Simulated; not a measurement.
Cell and atoms of amorphous Al28O42Ag: The frame is taken from the quench, at a set temperature of 300 K (mean kinetic temperature of the stretch 344 K), run with the CHGNet potential and a short-range wall. O atoms were pushed apart under 1.9 Å during the dynamics, to hinder bonds among them. The volume is set by the preparation, not predicted. It is a model cell: composition and starting density were chosen by hand, and all elements were melted together. The stretch lasted under a few ps.

```yaml
crystal:
  lattice:
    - [9.21129, 0.00000, 0.00000]
    - [0.00000, 9.21129, 0.00000]
    - [0.00000, 0.00000, 9.21129]
  atoms:
    - { symbol: Al, position: [0.55591, 0.26851, 0.93595] }
    - { symbol: Al, position: [0.59266, 0.76094, 0.49002] }
    - { symbol: Al, position: [0.64763, 0.81428, 0.79031] }
    - { symbol: Al, position: [0.10192, 0.90513, 0.91286] }
    - { symbol: Al, position: [0.34977, 0.83516, 0.70916] }
    - { symbol: Al, position: [0.34120, 0.71199, 0.29073] }
    - { symbol: Al, position: [0.04893, 0.31866, 0.91275] }
    - { symbol: Al, position: [0.70593, 0.73402, 0.11256] }
    - { symbol: Al, position: [0.55012, 0.12979, 0.57428] }
    - { symbol: Al, position: [0.05989, 0.65783, 0.09487] }
    - { symbol: Al, position: [0.88544, 0.61509, 0.58704] }
    - { symbol: Al, position: [0.27869, 0.23872, 0.17291] }
    - { symbol: Al, position: [0.79444, 0.04610, 0.98183] }
    - { symbol: Al, position: [0.49280, 0.47569, 0.16122] }
    - { symbol: Al, position: [0.05199, 0.88130, 0.60559] }
    - { symbol: Al, position: [0.76822, 0.41670, 0.28123] }
    - { symbol: Al, position: [0.88918, 0.80766, 0.32263] }
    - { symbol: Al, position: [0.69560, 0.38128, 0.61904] }
    - { symbol: Al, position: [0.81698, 0.11655, 0.41261] }
    - { symbol: Al, position: [0.01897, 0.11554, 0.19497] }
    - { symbol: Al, position: [0.36484, 0.64622, 0.93945] }
    - { symbol: Al, position: [0.53804, 0.01619, 0.21211] }
    - { symbol: Al, position: [0.18947, 0.47888, 0.68194] }
    - { symbol: Al, position: [0.86247, 0.10468, 0.70367] }
    - { symbol: Al, position: [0.30797, 0.16465, 0.75210] }
    - { symbol: Al, position: [0.42673, 0.42379, 0.42967] }
    - { symbol: Al, position: [0.79195, 0.50784, 0.93568] }
    - { symbol: Al, position: [0.28029, 0.00161, 0.42575] }
    - { symbol: O, position: [0.47323, 0.43606, 0.97528] }
    - { symbol: O, position: [0.75070, 0.97761, 0.80766] }
    - { symbol: O, position: [0.70696, 0.42408, 0.79639] }
    - { symbol: O, position: [0.62785, 0.07169, 0.37761] }
    - { symbol: O, position: [0.70799, 0.69624, 0.63747] }
    - { symbol: O, position: [0.40302, 0.90543, 0.30907] }
    - { symbol: O, position: [0.29177, 0.63118, 0.75389] }
    - { symbol: O, position: [0.18941, 0.74797, 0.98181] }
    - { symbol: O, position: [0.43669, 0.15582, 0.10272] }
    - { symbol: O, position: [0.53575, 0.90761, 0.61202] }
    - { symbol: O, position: [0.69649, 0.77081, 0.33123] }
    - { symbol: O, position: [0.92708, 0.20630, 0.83839] }
    - { symbol: O, position: [0.67614, 0.93492, 0.09508] }
    - { symbol: O, position: [0.98257, 0.49149, 0.98083] }
    - { symbol: O, position: [0.99202, 0.83238, 0.77262] }
    - { symbol: O, position: [0.46901, 0.79049, 0.86235] }
    - { symbol: O, position: [0.15138, 0.69109, 0.25778] }
    - { symbol: O, position: [0.89731, 0.73527, 0.14793] }
    - { symbol: O, position: [0.90921, 0.99305, 0.30639] }
    - { symbol: O, position: [0.20501, 0.31491, 0.79365] }
    - { symbol: O, position: [0.35282, 0.12381, 0.55579] }
    - { symbol: O, position: [0.18217, 0.11051, 0.29515] }
    - { symbol: O, position: [0.31924, 0.41319, 0.24398] }
    - { symbol: O, position: [0.73532, 0.69841, 0.92388] }
    - { symbol: O, position: [0.88791, 0.26344, 0.28881] }
    - { symbol: O, position: [0.12081, 0.24027, 0.06486] }
    - { symbol: O, position: [0.25372, 0.98407, 0.80762] }
    - { symbol: O, position: [0.52668, 0.32742, 0.55856] }
    - { symbol: O, position: [0.96475, 0.76387, 0.49462] }
    - { symbol: O, position: [0.23015, 0.85015, 0.54329] }
    - { symbol: O, position: [0.72119, 0.51627, 0.12244] }
    - { symbol: O, position: [0.98810, 0.00534, 0.03266] }
    - { symbol: O, position: [0.78957, 0.48079, 0.47080] }
    - { symbol: O, position: [0.50316, 0.17754, 0.77489] }
    - { symbol: O, position: [0.26232, 0.41632, 0.52164] }
    - { symbol: O, position: [0.75677, 0.20267, 0.58803] }
    - { symbol: O, position: [0.97484, 0.05462, 0.56465] }
    - { symbol: O, position: [0.70591, 0.21124, 0.04233] }
    - { symbol: O, position: [0.99688, 0.51286, 0.69231] }
    - { symbol: O, position: [0.45713, 0.63282, 0.42555] }
    - { symbol: O, position: [0.45660, 0.66856, 0.12977] }
    - { symbol: O, position: [0.58096, 0.38471, 0.30066] }
    - { symbol: Ag, position: [0.06306, 0.43335, 0.37415] }
```

The numbers are results of PBE, scalar-relativistic without spin-orbit coupling (plane waves to 420 eV, PAW), not measurements. Sampling: the zone centre alone; Fermi-Dirac width 0.02 eV; collinear spin, started from a total moment of 1 μB (at the end a net moment of 1.0 μB). One k-point is coarse where levels lie close to the Fermi energy, as here: forces can move by some tenths of an eV/Å on a denser mesh.

Task: What static pressure (without the ions' kinetic part) does the frame have on this sampling and cutoff?

Result: 4.20 GPa

Task: Give the DFT forces beside those of the CHGNet potential, and the mean absolute difference of the components.

Result: 
```json
[
 {"atom": "Al1", "Fx": "0.79", "Fy": "-0.73", "Fz": "0.51", "Fx CHGNet": "0.75", "Fy CHGNet": "-0.63", "Fz CHGNet": "0.58"},
 {"atom": "Al2", "Fx": "0.29", "Fy": "-0.59", "Fz": "-0.12", "Fx CHGNet": "0.10", "Fy CHGNet": "-0.32", "Fz CHGNet": "-0.02"},
 {"atom": "Al3", "Fx": "0.88", "Fy": "-0.96", "Fz": "-0.15", "Fx CHGNet": "0.88", "Fy CHGNet": "-0.86", "Fz CHGNet": "-0.06"},
 {"atom": "Al4", "Fx": "-0.21", "Fy": "-0.21", "Fz": "-1.03", "Fx CHGNet": "-0.22", "Fy CHGNet": "-0.29", "Fz CHGNet": "-0.97"},
 {"atom": "Al5", "Fx": "0.27", "Fy": "-0.65", "Fz": "0.05", "Fx CHGNet": "0.28", "Fy CHGNet": "-0.61", "Fz CHGNet": "0.08"},
 {"atom": "Al6", "Fx": "-0.45", "Fy": "0.83", "Fz": "-0.60", "Fx CHGNet": "-0.30", "Fy CHGNet": "0.71", "Fz CHGNet": "-0.48"},
 {"atom": "Al7", "Fx": "0.36", "Fy": "1.41", "Fz": "-0.11", "Fx CHGNet": "0.35", "Fy CHGNet": "1.11", "Fz CHGNet": "-0.14"},
 {"atom": "Al8", "Fx": "-0.77", "Fy": "0.14", "Fz": "0.31", "Fx CHGNet": "-0.89", "Fy CHGNet": "0.31", "Fz CHGNet": "0.12"},
 {"atom": "Al9", "Fx": "-0.91", "Fy": "-0.30", "Fz": "-0.25", "Fx CHGNet": "-0.77", "Fy CHGNet": "-0.35", "Fz CHGNet": "-0.26"},
 {"atom": "Al10", "Fx": "0.05", "Fy": "-1.55", "Fz": "-0.38", "Fx CHGNet": "0.35", "Fy CHGNet": "-1.01", "Fz CHGNet": "-0.82"},
 {"atom": "Al11", "Fx": "-1.20", "Fy": "0.28", "Fz": "0.01", "Fx CHGNet": "-1.24", "Fy CHGNet": "0.49", "Fz CHGNet": "0.37"},
 {"atom": "Al12", "Fx": "0.19", "Fy": "-0.06", "Fz": "-0.08", "Fx CHGNet": "0.29", "Fy CHGNet": "-0.10", "Fz CHGNet": "-0.13"},
 {"atom": "Al13", "Fx": "-0.37", "Fy": "1.00", "Fz": "1.05", "Fx CHGNet": "-0.31", "Fy CHGNet": "1.05", "Fz CHGNet": "0.90"},
 {"atom": "Al14", "Fx": "0.79", "Fy": "0.01", "Fz": "-1.28", "Fx CHGNet": "0.45", "Fy CHGNet": "0.01", "Fz CHGNet": "-1.14"},
 {"atom": "Al15", "Fx": "-0.20", "Fy": "0.76", "Fz": "0.36", "Fx CHGNet": "-0.11", "Fy CHGNet": "0.88", "Fz CHGNet": "0.38"},
 {"atom": "Al16", "Fx": "-0.07", "Fy": "-0.23", "Fz": "0.49", "Fx CHGNet": "-0.61", "Fy CHGNet": "-0.60", "Fz CHGNet": "0.47"},
 {"atom": "Al17", "Fx": "0.10", "Fy": "-0.19", "Fz": "0.39", "Fx CHGNet": "-0.03", "Fy CHGNet": "0.08", "Fz CHGNet": "0.53"},
 {"atom": "Al18", "Fx": "-0.01", "Fy": "1.35", "Fz": "-0.95", "Fx CHGNet": "-0.11", "Fy CHGNet": "1.30", "Fz CHGNet": "-0.77"},
 {"atom": "Al19", "Fx": "0.23", "Fy": "0.89", "Fz": "-0.13", "Fx CHGNet": "0.06", "Fy CHGNet": "0.51", "Fz CHGNet": "-0.06"},
 {"atom": "Al20", "Fx": "-0.91", "Fy": "0.43", "Fz": "-0.41", "Fx CHGNet": "-0.88", "Fy CHGNet": "0.23", "Fz CHGNet": "-0.58"},
 {"atom": "Al21", "Fx": "0.68", "Fy": "0.35", "Fz": "-0.29", "Fx CHGNet": "0.50", "Fy CHGNet": "0.22", "Fz CHGNet": "-0.08"},
 {"atom": "Al22", "Fx": "0.84", "Fy": "0.84", "Fz": "-0.93", "Fx CHGNet": "0.67", "Fy CHGNet": "0.73", "Fz CHGNet": "-0.68"},
 {"atom": "Al23", "Fx": "-0.20", "Fy": "0.89", "Fz": "-0.28", "Fx CHGNet": "-0.26", "Fy CHGNet": "0.82", "Fz CHGNet": "-0.08"},
 {"atom": "Al24", "Fx": "0.52", "Fy": "-1.47", "Fz": "1.66", "Fx CHGNet": "0.44", "Fy CHGNet": "-1.59", "Fz CHGNet": "1.52"},
 {"atom": "Al25", "Fx": "1.34", "Fy": "-1.08", "Fz": "-1.68", "Fx CHGNet": "1.40", "Fy CHGNet": "-1.03", "Fz CHGNet": "-1.41"},
 {"atom": "Al26", "Fx": "-0.21", "Fy": "0.42", "Fz": "0.11", "Fx CHGNet": "-0.20", "Fy CHGNet": "0.34", "Fz CHGNet": "0.09"},
 {"atom": "Al27", "Fx": "0.18", "Fy": "1.70", "Fz": "0.69", "Fx CHGNet": "0.17", "Fy CHGNet": "1.54", "Fz CHGNet": "0.35"},
 {"atom": "Al28", "Fx": "0.00", "Fy": "0.58", "Fz": "0.22", "Fx CHGNet": "-0.03", "Fy CHGNet": "0.45", "Fz CHGNet": "0.12"},
 {"atom": "O29", "Fx": "-1.41", "Fy": "0.79", "Fz": "-0.28", "Fx CHGNet": "-1.35", "Fy CHGNet": "0.81", "Fz CHGNet": "-0.15"},
 {"atom": "O30", "Fx": "0.03", "Fy": "1.03", "Fz": "-0.62", "Fx CHGNet": "-0.03", "Fy CHGNet": "0.99", "Fz CHGNet": "-0.45"},
 {"atom": "O31", "Fx": "-0.46", "Fy": "-0.94", "Fz": "0.35", "Fx CHGNet": "-0.30", "Fy CHGNet": "-0.92", "Fz CHGNet": "0.28"},
 {"atom": "O32", "Fx": "-0.01", "Fy": "0.85", "Fz": "1.18", "Fx CHGNet": "-0.02", "Fy CHGNet": "0.87", "Fz CHGNet": "0.90"},
 {"atom": "O33", "Fx": "-0.01", "Fy": "0.19", "Fz": "-0.39", "Fx CHGNet": "0.00", "Fy CHGNet": "0.03", "Fz CHGNet": "-0.47"},
 {"atom": "O34", "Fx": "-0.28", "Fy": "-0.27", "Fz": "-0.35", "Fx CHGNet": "-0.30", "Fy CHGNet": "-0.33", "Fz CHGNet": "-0.27"},
 {"atom": "O35", "Fx": "0.01", "Fy": "-0.43", "Fz": "-0.47", "Fx CHGNet": "-0.04", "Fy CHGNet": "-0.59", "Fz CHGNet": "-0.58"},
 {"atom": "O36", "Fx": "-0.02", "Fy": "-0.42", "Fz": "0.86", "Fx CHGNet": "-0.13", "Fy CHGNet": "-0.37", "Fz CHGNet": "0.96"},
 {"atom": "O37", "Fx": "-0.21", "Fy": "-0.61", "Fz": "0.41", "Fx CHGNet": "-0.31", "Fy CHGNet": "-0.47", "Fz CHGNet": "0.36"},
 {"atom": "O38", "Fx": "-0.84", "Fy": "-0.45", "Fz": "0.29", "Fx CHGNet": "-0.88", "Fy CHGNet": "-0.32", "Fz CHGNet": "0.34"},
 {"atom": "O39", "Fx": "0.69", "Fy": "-0.25", "Fz": "-0.58", "Fx CHGNet": "0.72", "Fy CHGNet": "-0.28", "Fz CHGNet": "-0.54"},
 {"atom": "O40", "Fx": "-0.53", "Fy": "-0.47", "Fz": "0.46", "Fx CHGNet": "-0.48", "Fy CHGNet": "-0.43", "Fz CHGNet": "0.34"},
 {"atom": "O41", "Fx": "-0.98", "Fy": "-0.95", "Fz": "0.41", "Fx CHGNet": "-0.75", "Fy CHGNet": "-0.97", "Fz CHGNet": "0.32"},
 {"atom": "O42", "Fx": "0.56", "Fy": "0.41", "Fz": "0.65", "Fx CHGNet": "0.45", "Fy CHGNet": "0.65", "Fz CHGNet": "0.91"},
 {"atom": "O43", "Fx": "0.93", "Fy": "0.63", "Fz": "0.93", "Fx CHGNet": "1.02", "Fy CHGNet": "0.68", "Fz CHGNet": "0.82"},
 {"atom": "O44", "Fx": "0.44", "Fy": "0.61", "Fz": "-0.58", "Fx CHGNet": "0.40", "Fy CHGNet": "0.58", "Fz CHGNet": "-0.54"},
 {"atom": "O45", "Fx": "1.26", "Fy": "-0.20", "Fz": "0.81", "Fx CHGNet": "1.01", "Fy CHGNet": "-0.39", "Fz CHGNet": "0.60"},
 {"atom": "O46", "Fx": "0.62", "Fy": "0.15", "Fz": "0.24", "Fx CHGNet": "0.54", "Fy CHGNet": "-0.06", "Fz CHGNet": "0.26"},
 {"atom": "O47", "Fx": "0.79", "Fy": "-0.16", "Fz": "-0.92", "Fx CHGNet": "0.77", "Fy CHGNet": "-0.06", "Fz CHGNet": "-0.87"},
 {"atom": "O48", "Fx": "-0.44", "Fy": "0.78", "Fz": "0.45", "Fx CHGNet": "-0.43", "Fy CHGNet": "0.79", "Fz CHGNet": "0.29"},
 {"atom": "O49", "Fx": "-1.07", "Fy": "-0.87", "Fz": "-0.23", "Fx CHGNet": "-1.06", "Fy CHGNet": "-0.91", "Fz CHGNet": "-0.12"},
 {"atom": "O50", "Fx": "1.16", "Fy": "-0.13", "Fz": "0.49", "Fx CHGNet": "1.11", "Fy CHGNet": "-0.01", "Fz CHGNet": "0.50"},
 {"atom": "O51", "Fx": "0.80", "Fy": "0.00", "Fz": "0.03", "Fx CHGNet": "0.74", "Fy CHGNet": "-0.04", "Fz CHGNet": "-0.09"},
 {"atom": "O52", "Fx": "-0.27", "Fy": "-0.30", "Fz": "-0.20", "Fx CHGNet": "-0.27", "Fy CHGNet": "-0.33", "Fz CHGNet": "-0.08"},
 {"atom": "O53", "Fx": "0.19", "Fy": "-1.22", "Fz": "0.16", "Fx CHGNet": "0.10", "Fy CHGNet": "-0.62", "Fz CHGNet": "0.33"},
 {"atom": "O54", "Fx": "0.59", "Fy": "-0.27", "Fz": "1.69", "Fx CHGNet": "0.49", "Fy CHGNet": "-0.16", "Fz CHGNet": "1.68"},
 {"atom": "O55", "Fx": "-0.70", "Fy": "0.58", "Fz": "0.17", "Fx CHGNet": "-0.56", "Fy CHGNet": "0.39", "Fz CHGNet": "0.11"},
 {"atom": "O56", "Fx": "0.42", "Fy": "0.91", "Fz": "-0.01", "Fx CHGNet": "0.58", "Fy CHGNet": "0.73", "Fz CHGNet": "-0.09"},
 {"atom": "O57", "Fx": "-1.52", "Fy": "-1.63", "Fz": "-1.87", "Fx CHGNet": "-1.33", "Fy CHGNet": "-1.65", "Fz CHGNet": "-1.88"},
 {"atom": "O58", "Fx": "0.82", "Fy": "0.83", "Fz": "-0.05", "Fx CHGNet": "0.92", "Fy CHGNet": "0.78", "Fz CHGNet": "-0.01"},
 {"atom": "O59", "Fx": "-0.26", "Fy": "0.73", "Fz": "-0.04", "Fx CHGNet": "0.03", "Fy CHGNet": "0.58", "Fz CHGNet": "0.08"},
 {"atom": "O60", "Fx": "-0.60", "Fy": "-0.43", "Fz": "0.12", "Fx CHGNet": "-0.47", "Fy CHGNet": "-0.46", "Fz CHGNet": "0.07"},
 {"atom": "O61", "Fx": "0.23", "Fy": "0.25", "Fz": "0.65", "Fx CHGNet": "0.43", "Fy CHGNet": "0.04", "Fz CHGNet": "0.30"},
 {"atom": "O62", "Fx": "-0.61", "Fy": "-0.53", "Fz": "1.21", "Fx CHGNet": "-0.64", "Fy CHGNet": "-0.42", "Fz CHGNet": "1.05"},
 {"atom": "O63", "Fx": "-1.07", "Fy": "0.49", "Fz": "0.12", "Fx CHGNet": "-1.06", "Fy CHGNet": "0.55", "Fz CHGNet": "0.06"},
 {"atom": "O64", "Fx": "-1.15", "Fy": "-0.95", "Fz": "-1.12", "Fx CHGNet": "-0.96", "Fy CHGNet": "-0.41", "Fz CHGNet": "-1.15"},
 {"atom": "O65", "Fx": "0.42", "Fy": "-0.41", "Fz": "-0.69", "Fx CHGNet": "0.44", "Fy CHGNet": "-0.28", "Fz CHGNet": "-0.58"},
 {"atom": "O66", "Fx": "0.56", "Fy": "-0.21", "Fz": "-1.16", "Fx CHGNet": "0.54", "Fy CHGNet": "-0.14", "Fz CHGNet": "-1.08"},
 {"atom": "O67", "Fx": "1.32", "Fy": "-0.57", "Fz": "-0.15", "Fx CHGNet": "1.23", "Fy CHGNet": "-0.62", "Fz CHGNet": "-0.28"},
 {"atom": "O68", "Fx": "-0.55", "Fy": "-0.38", "Fz": "0.43", "Fx CHGNet": "-0.41", "Fy CHGNet": "-0.32", "Fz CHGNet": "0.34"},
 {"atom": "O69", "Fx": "-0.54", "Fy": "-0.31", "Fz": "0.09", "Fx CHGNet": "-0.58", "Fy CHGNet": "-0.24", "Fz CHGNet": "-0.04"},
 {"atom": "O70", "Fx": "-0.75", "Fy": "-0.15", "Fz": "0.40", "Fx CHGNet": "-0.46", "Fy CHGNet": "-0.15", "Fz CHGNet": "0.35"},
 {"atom": "Ag71", "Fx": "0.43", "Fy": "0.38", "Fz": "-0.02", "Fx CHGNet": "0.58", "Fy CHGNet": "0.11", "Fz CHGNet": "0.18"}
]
```
(forces in eV/Å)
Mean absolute difference 0.116 eV/Å against an r.m.s. DFT component of 0.70 eV/Å.
